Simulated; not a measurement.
Consider the following.

End structure of the (001) surface of beta Mo2N in its 1x1 cell (cut with top plane 2 Mo + N, bottom plane 2 Mo + N), each plane buckled in the ideal cut, with its Mo atoms 0.09 Å above and below its N:

```yaml
crystal:
  lattice:
    - [4.25346, 0.00000, 0.00000]
    - [0.00000, 4.25346, 0.00000]
    - [0.00000, 0.00000, 26.50000]
  atoms:
    - { symbol: Mo, position: [0.00000, 0.00000, 0.31106] }
    - { symbol: N, position: [0.00000, 0.50000, 0.29997] }
    - { symbol: Mo, position: [0.50000, 0.50000, 0.31358] }
    - { symbol: Mo, position: [0.50000, 0.00000, 0.37642] }
    - { symbol: N, position: [0.00000, 0.00000, 0.38758] }
    - { symbol: Mo, position: [0.00000, 0.50000, 0.38215] }
    - { symbol: Mo, position: [0.50000, 0.50000, 0.46255] }
    - { symbol: N, position: [0.50000, 0.00000, 0.45774] }
    - { symbol: Mo, position: [0.00000, 0.00000, 0.46789] }
    - { symbol: Mo, position: [0.00000, 0.50000, 0.53211] }
    - { symbol: N, position: [0.50000, 0.50000, 0.54226] }
    - { symbol: Mo, position: [0.50000, 0.00000, 0.53745] }
    - { symbol: Mo, position: [0.00000, 0.00000, 0.61785] }
    - { symbol: N, position: [0.00000, 0.50000, 0.61242] }
    - { symbol: Mo, position: [0.50000, 0.50000, 0.62358] }
    - { symbol: Mo, position: [0.50000, 0.00000, 0.68642] }
    - { symbol: N, position: [0.00000, 0.00000, 0.70003] }
    - { symbol: Mo, position: [0.00000, 0.50000, 0.68894] }
```

Model: 18-atom slab, Mo12N6, 10.2 Å thick at the start (thin: gaps and levels are the slab's own), 9x9x1 mesh, Fermi-Dirac 0.1 eV, dipole correction, all atoms relaxed; start symmetry kept, larger cells not searched; no spin, no spin-orbit, no U.

### Question
What work function of the top face does PBE run with an electronic-structure code give?

### Answer
3.78 eV

### Question
Give the surface energy (mean of both faces) at the level PBE.

### Answer
1.62 J/m²
